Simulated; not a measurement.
Input for (SrTiO3)4/(SrZrO3)5 cubic perovskite (001) superlattice on SrZrO3 (SrZrO3 held in this type, which need not be the stable form; untilted and non-polar, as the cell's symmetry holds it, where a distortion can lie lower):

Input:
```yaml
crystal:
  lattice:
    - [4.172071239, 0.0, 0.0]
    - [0.0, 4.172071239, 0.0]
    - [0.0, 0.0, 35.983864312]
  atoms:
    - { symbol: Sr, position: [0.0, 0.0, 0.0] }
    - { symbol: O, position: [0.5, 0.5, 0.0] }
    - { symbol: Ti, position: [0.5, 0.5, 0.0525357] }
    - { symbol: O, position: [0.5, 0.0, 0.0525357] }
    - { symbol: O, position: [0.0, 0.5, 0.0525357] }
    - { symbol: Sr, position: [0.0, 0.0, 0.1050715] }
    - { symbol: O, position: [0.5, 0.5, 0.1050715] }
    - { symbol: Ti, position: [0.5, 0.5, 0.1576072] }
    - { symbol: O, position: [0.5, 0.0, 0.1576072] }
    - { symbol: O, position: [0.0, 0.5, 0.1576072] }
    - { symbol: Sr, position: [0.0, 0.0, 0.2101429] }
    - { symbol: O, position: [0.5, 0.5, 0.2101429] }
    - { symbol: Ti, position: [0.5, 0.5, 0.2626786] }
    - { symbol: O, position: [0.5, 0.0, 0.2626786] }
    - { symbol: O, position: [0.0, 0.5, 0.2626786] }
    - { symbol: Sr, position: [0.0, 0.0, 0.3152144] }
    - { symbol: O, position: [0.5, 0.5, 0.3152144] }
    - { symbol: Ti, position: [0.5, 0.5, 0.3677501] }
    - { symbol: O, position: [0.5, 0.0, 0.3677501] }
    - { symbol: O, position: [0.0, 0.5, 0.3677501] }
    - { symbol: Sr, position: [0.0, 0.0, 0.4202858] }
    - { symbol: O, position: [0.5, 0.5, 0.4202858] }
    - { symbol: Zr, position: [0.5, 0.5, 0.4782572] }
    - { symbol: O, position: [0.5, 0.0, 0.4782572] }
    - { symbol: O, position: [0.0, 0.5, 0.4782572] }
    - { symbol: Sr, position: [0.0, 0.0, 0.5362287] }
    - { symbol: O, position: [0.5, 0.5, 0.5362287] }
    - { symbol: Zr, position: [0.5, 0.5, 0.5942001] }
    - { symbol: O, position: [0.5, 0.0, 0.5942001] }
    - { symbol: O, position: [0.0, 0.5, 0.5942001] }
    - { symbol: Sr, position: [0.0, 0.0, 0.6521715] }
    - { symbol: O, position: [0.5, 0.5, 0.6521715] }
    - { symbol: Zr, position: [0.5, 0.5, 0.7101429] }
    - { symbol: O, position: [0.5, 0.0, 0.7101429] }
    - { symbol: O, position: [0.0, 0.5, 0.7101429] }
    - { symbol: Sr, position: [0.0, 0.0, 0.7681143] }
    - { symbol: O, position: [0.5, 0.5, 0.7681143] }
    - { symbol: Zr, position: [0.5, 0.5, 0.8260857] }
    - { symbol: O, position: [0.5, 0.0, 0.8260857] }
    - { symbol: O, position: [0.0, 0.5, 0.8260857] }
    - { symbol: Sr, position: [0.0, 0.0, 0.8840572] }
    - { symbol: O, position: [0.5, 0.5, 0.8840572] }
    - { symbol: Zr, position: [0.5, 0.5, 0.9420286] }
    - { symbol: O, position: [0.5, 0.0, 0.9420286] }
    - { symbol: O, position: [0.0, 0.5, 0.9420286] }
basis:
  ecutwfc: 420
  ecutrho_ratio: 4
  xc_grid: 2
kpoints:
  mp_grid: { grid: [6, 6, 1] }
hamiltonian:
  xc: pbe
  dispersion: none
  pseudopotentials: { kind: paw }
scf:
  n_extra_bands: 24
  occupations: { method: fermi_dirac, width: 0.01 }
output:
  forces: true
  stress: true
  eigenstates:
    kpoints:
      - [0, 0, 0]
      - [0, 0, 0.5]
      - [0.5, 0.5, 0]
      - [0.5, 0, 0]
      - [0, 0.5, 0]
    e_range: [-4.0, 6.0]
    localisation: true
relax:
  f_tol: 0.02
  max_steps: 60
  cell: { fix: [a, b, angles], stress_tol: 0.08 }
```

The numbers are results of PBE (plane waves to 420 eV, PAW), not measurements. Spin–orbit coupling is left out; the runs are not spin-polarised. Its k-point mesh 6×6×1, Fermi–Dirac width 0.01 eV.

Q: What does the end of the output print (band table and long remarks left out, numbers rounded to eight decimals)?

A: 
```
SCF converged after 6 iterations
Free energy (F): -78212.220313 eV
Harris-Foulkes:  -78212.220313 eV  (|F-HF|=5.24e-10)
Internal energy: -78212.220313 eV  (E = F + TS)
E sigma→0 (E₀):  -78212.220313 eV
Fermi energy:    9.616181 eV
--- Per-component energies (eV) ---
  E_band       = -1960.878149
  E_kinetic    = 9686.718296
  E_local      = -23713.526562  (includes V_loc(G=0)·N_el)
  E_nonlocal   = 3492.287072
  E_hartree    = 8213.715854
  E_xc         = -4774.723393
  E_vxc        = -5474.146980  (∫ρ·V_xc dr)
  E_paw        = -47455.264856  (= ΣΔE_a)
  E_vpaw       = -2379.708684  (= ΣTr[D̂ρ^β])
  E_aug_tail   = 0.066799  (compensation charges beyond the density's cutoff)
  E_ewald      = -23661.493522
  E_smearing   = 0.000000  (= −TS)
  E_closure    = 0.000000  (closes the sum)
  Σ components = -78212.220313   (vs F -78212.220313, Δ=0.00e0)
--- Forces (eV/Å), atoms counted from 1 ---
  atom   1  Sr     0.00000000     0.00000000    -0.00016752
  atom   2  O     0.00000000     0.00000000    -0.00284079
  atom   3  Ti     0.00000000     0.00000000     0.00133563
  atom   4  O     0.00000000     0.00000000     0.00005802
  atom   5  O     0.00000000     0.00000000     0.00005802
  atom   6  Sr    0.00000000     0.00000000    -0.00043897
  atom   7  O     0.00000000     0.00000000     0.00169884
  atom   8  Ti    0.00000000    0.00000000    -0.00086139
  atom   9  O      0.00000000     0.00000000    -0.00007805
  atom  10  O      0.00000000     0.00000000    -0.00007805
  atom  11  Sr    0.00000000     0.00000000     0.00000000
  atom  12  O      0.00000000    0.00000000     0.00000000
  atom  13  Ti    0.00000000    0.00000000     0.00086139
  atom  14  O      0.00000000     0.00000000     0.00007805
  atom  15  O      0.00000000     0.00000000     0.00007805
  atom  16  Sr    0.00000000     0.00000000     0.00043897
  atom  17  O     0.00000000     0.00000000    -0.00169884
  atom  18  Ti     0.00000000     0.00000000    -0.00133563
  atom  19  O     0.00000000     0.00000000    -0.00005802
  atom  20  O     0.00000000     0.00000000    -0.00005802
  atom  21  Sr     0.00000000     0.00000000     0.00016752
  atom  22  O     0.00000000     0.00000000     0.00284079
  atom  23  Zr     0.00000000     0.00000000     0.00087979
  atom  24  O     0.00000000     0.00000000    -0.00063365
  atom  25  O     0.00000000     0.00000000    -0.00063365
  atom  26  Sr     0.00000000     0.00000000    -0.00052528
  atom  27  O     0.00000000     0.00000000    -0.00000840
  atom  28  Zr     0.00000000     0.00000000     0.00028814
  atom  29  O     0.00000000     0.00000000     0.00005609
  atom  30  O     0.00000000     0.00000000     0.00005609
  atom  31  Sr    0.00000000     0.00000000     0.00000642
  atom  32  O     0.00000000    0.00000000     0.00014448
  atom  33  Zr     0.00000000    0.00000000     0.00000000
  atom  34  O     0.00000000    0.00000000     0.00000000
  atom  35  O     0.00000000     0.00000000     0.00000000
  atom  36  Sr    0.00000000     0.00000000    -0.00000642
  atom  37  O     0.00000000    0.00000000    -0.00014448
  atom  38  Zr     0.00000000     0.00000000    -0.00028814
  atom  39  O     0.00000000     0.00000000    -0.00005609
  atom  40  O     0.00000000     0.00000000    -0.00005609
  atom  41  Sr     0.00000000     0.00000000     0.00052528
  atom  42  O     0.00000000     0.00000000     0.00000840
  atom  43  Zr     0.00000000     0.00000000    -0.00087979
  atom  44  O     0.00000000     0.00000000     0.00063365
  atom  45  O     0.00000000     0.00000000     0.00063365
  max |Σ_I F_I| component: 3.25e-18 eV/Å
--- Stress (GPa, compression-positive) ---
       -6.509780       0.000000       0.000000
        0.000000      -6.509780      0.000000
        0.000000      0.000000       0.052026
  P = ⅓ Tr σ = -4.3225 GPa (-43.225 kbar)
--- Relaxed structure (6 steps of the walk, 5 accepted, 1 SCFs on fresh bases) ---
  F+E_penalty+E_count = -78212.22031331 eV   max|allowed force component| = 2.841e-3 eV/Å   (the final SCF, on the basis selected at the relaxed cell)
  cell:  # Å, volume = 628.8599 Å³
    - [4.17207124, 0.0, 0.0]
    - [0.0, 4.17207124, 0.0]
    - [0.0, 0.0, 36.12854546]
  atoms:
    - { symbol: Sr, position: [0.0, 0.0, 0.00045377] }
    - { symbol: O, position: [0.50000000, 0.50000000, -0.00096302] }
    - { symbol: Ti, position: [0.50000000, 0.50000000, 0.05124387] }
    - { symbol: O, position: [0.50000000, 0.0, 0.05140140] }
    - { symbol: O, position: [0.0, 0.50000000, 0.05140140] }
    - { symbol: Sr, position: [0.0, 0.0, 0.10507946] }
    - { symbol: O, position: [0.50000000, 0.50000000, 0.10451836] }
    - { symbol: Ti, position: [0.50000000, 0.50000000, 0.15723633] }
    - { symbol: O, position: [0.50000000, 0.0, 0.15729002] }
    - { symbol: O, position: [0.0, 0.50000000, 0.15729002] }
    - { symbol: Sr, position: [0.0, 0.0, 0.21014291] }
    - { symbol: O, position: [0.50000000, 0.50000000, 0.21014291] }
    - { symbol: Ti, position: [0.50000000, 0.50000000, 0.26304948] }
    - { symbol: O, position: [0.50000000, 0.0, 0.26299580] }
    - { symbol: O, position: [0.0, 0.50000000, 0.26299580] }
    - { symbol: Sr, position: [0.0, 0.0, 0.31520636] }
    - { symbol: O, position: [0.50000000, 0.50000000, 0.31576745] }
    - { symbol: Ti, position: [0.50000000, 0.50000000, 0.36904195] }
    - { symbol: O, position: [0.50000000, 0.0, 0.36888441] }
    - { symbol: O, position: [0.0, 0.50000000, 0.36888441] }
    - { symbol: Sr, position: [0.0, 0.0, 0.41983204] }
    - { symbol: O, position: [0.50000000, 0.50000000, 0.42124884] }
    - { symbol: Zr, position: [0.50000000, 0.50000000, 0.47961984] }
    - { symbol: O, position: [0.50000000, 0.0, 0.47954018] }
    - { symbol: O, position: [0.0, 0.50000000, 0.47954018] }
    - { symbol: Sr, position: [0.0, 0.0, 0.53649082] }
    - { symbol: O, position: [0.50000000, 0.50000000, 0.53693274] }
    - { symbol: Zr, position: [0.50000000, 0.50000000, 0.59475581] }
    - { symbol: O, position: [0.50000000, 0.0, 0.59471502] }
    - { symbol: O, position: [0.0, 0.50000000, 0.59471502] }
    - { symbol: Sr, position: [0.0, 0.0, 0.65233028] }
    - { symbol: O, position: [0.50000000, 0.50000000, 0.65240813] }
    - { symbol: Zr, position: [0.50000000, 0.50000000, 0.71014291] }
    - { symbol: O, position: [0.50000000, 0.0, 0.71014291] }
    - { symbol: O, position: [0.0, 0.50000000, 0.71014291] }
    - { symbol: Sr, position: [0.0, 0.0, 0.76795554] }
    - { symbol: O, position: [0.50000000, 0.50000000, 0.76787769] }
    - { symbol: Zr, position: [0.50000000, 0.50000000, 0.82553001] }
    - { symbol: O, position: [0.50000000, 0.0, 0.82557080] }
    - { symbol: O, position: [0.0, 0.50000000, 0.82557080] }
    - { symbol: Sr, position: [0.0, 0.0, 0.88379500] }
    - { symbol: O, position: [0.50000000, 0.50000000, 0.88335308] }
    - { symbol: Zr, position: [0.50000000, 0.50000000, 0.94066598] }
    - { symbol: O, position: [0.50000000, 0.0, 0.94074563] }
    - { symbol: O, position: [0.0, 0.50000000, 0.94074563] }
```

Cost: roughly 9 core-minutes.
